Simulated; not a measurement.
The reference is PbTiO₃ (space group P4mm, No. 99; a = 3.842 Å, c = 4.487 Å).

The values are results of r2SCAN, spin-orbit coupling left out, not measurements.

For the base:

| Property | Value |
|---|---|
| Smallest direct gap | 3.16 eV |
| Band gap | 2.15 eV |

The change: an isotropic linear strain of −4.18 %, atoms relaxed at fixed cell.

**Question.** How does this affect the smallest direct gap?

**Answer.** The smallest direct gap falls by 0.154 eV (3.16 eV → 3.00 eV).

**Question.** What happens to the largest internal atomic displacement?

**Answer.** The largest internal atomic displacement comes out as 0.134 Å.

**Question.** Predict the new band gap.

**Answer.** The band gap decreases by 0.33 eV (2.15 eV → 1.82 eV).

With Pb present, leaving out spin-orbit coupling can change the band edges. Stability against distortions was not tested. All final runs are without spin polarisation.
